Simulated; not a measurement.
Input and output of a self-consistent single point for MnS (Fm-3m, 4 atoms in the cell) (unnamed code).

Computed with LDA (PW92), default PAW files made with PBE (plane waves; the unnamed code).

```
CELL_PARAMETERS angstrom
      5.09159     2.54579     2.54579
      2.54579     5.09159     2.54579
      2.54579     2.54579     5.09159
ATOMIC_POSITIONS crystal
  Mn 0.00000 0.00000 0.00000
  Mn 0.50000 0.50000 0.50000
  S  0.25000 0.25000 0.25000
  S  0.75000 0.75000 0.75000
```
Moments meant for the start (each program seeds them in its own way; μB, in the order of the atoms Mn Mn S S): 5.0 -5.0 0.0 0.0.

Reference input (self-consistent single point, DFT, PBE, plane waves, default PAW files): kpoints.mp_grid.grid = 6 6 6; hamiltonian.xc = pbe; hamiltonian.pseudopotentials = {kind: paw} (the program's default PAW files); magnetization.spin_polarized = true; scf.occupations.method = fermi_dirac; scf.occupations.width = 0.02 eV. This run's input differs from it in these lines:

Unnamed-code input:
```diff
@@ -13,3 +13,3 @@
 hamiltonian:
-  xc: pbe
+  xc: lda
   pseudopotentials: { kind: paw }
```

Log, with long lists cut:

```
SCF iter   1: F=—  HF=-9422.141401 eV  |F-HF|=—  |Δ(HF+E_count)|=         —  Δρ=4.62e-2 (↑4.62e-2 ↓4.62e-2)  dr2=3.98e0  dr2_m=2.58e-1  M=0.000 μB ∫|m|=8.613 μB  β_m=0.30  ethr=3.10e-3  ⟨swp⟩=4.2  Hψ=7685  notcnv=0
Mixer restart at iter 1: flushing history
all-band conjugate gradients solve this SCF's bands
preconditioner: auto → Resta (q_TF=auto, 2.530 Å⁻¹)
   [... lines left out ...]
SCF iter   9: F=—  HF=-9422.718004 eV  |F-HF|=—  |Δ(HF+E_count)|=   6.83e-7  Δρ=3.68e-6 (↑3.68e-6 ↓3.66e-6)  dr2=2.91e-8  dr2_m=1.07e-9  M=-0.000 μB ∫|m|=8.498 μB  β_m=0.90  ethr=2.46e-9  ⟨swp⟩=2.0  Hψ=2731  notcnv=0  defer=286
SCF iter  10: F=-9422.718004 eV  HF=-9422.718004 eV  |F-HF|=5.30e-9  |Δ(HF+E_count)|=   1.03e-8  Δρ=1.77e-6 (↑1.77e-6 ↓9.57e-7)  dr2=5.82e-9  dr2_m=1.69e-10  M=0.000 μB ∫|m|=8.498 μB  ethr=6.92e-11  ⟨swp⟩=7.6  Hψ=9643  notcnv=0
SCF 1 converged in 10 iterations: F = -9422.718004 eV  dr2 = 5.82e-9
Magnetization: 0.0000 μB (21.0000 up, 21.0000 down)
Absolute magnetization: 8.5017 μB (∫|ρ↑−ρ↓|, with the PAW one-centre terms)
Spin contamination: 4.4771 ħ² per cell (⟨S²⟩ above its minimum at these occupations)
Per-site moments (μB) at R_I (Å): [(3.957447809738885, 1.0501400250000001), (-3.9574460114319634, 1.0501400250000001), (-2.135401009681343e-6, 1.0501400250000001), (-2.1354010097223875e-6, 1.0501400250000001)]
Free energy (F): -9422.718004 eV
Internal energy: -9422.717982 eV  (E = F + TS)
E sigma→0 (E₀):  -9422.717993 eV
Entropy (-TS):   -0.000022 eV (-0.006 meV/atom)
Fermi energy:    10.954926 eV
--- Forces (eV/Å), atoms counted from 1 ---
  atom   1  Mn    -0.00000000     0.00000000    -0.00000000
   [... lines left out ...]
  atom   4  S     -0.00000536    -0.00000536    -0.00000536
--- Stress (GPa, compression-positive) ---
       -6.863996      -0.244060      -0.244060
       -0.244060      -6.863996      -0.244060
       -0.244060      -0.244060      -6.863996
  P = ⅓ Tr σ = -6.8640 GPa (-68.640 kbar)
  The stress holds the Pulay correction. Without it, at fixed plane waves, as pw.x and ABINIT print it: P = -6.8924 GPa
```

The run converged in 10 iterations. Against the reference run the pressure goes from 1.95 to -6.86 GPa.

The starting cell has typed, rounded lattice constants, without a prior relaxation at this level. Its lattice was rescaled by a random factor within 2.5 % of one. The magnetic order is the one reached from the typed start; others were not searched systematically. With a pressure of about -7 GPa the cell is away from its equilibrium volume at this level. The unnamed code's pressure includes its estimate of the finite-basis (Pulay) stress.
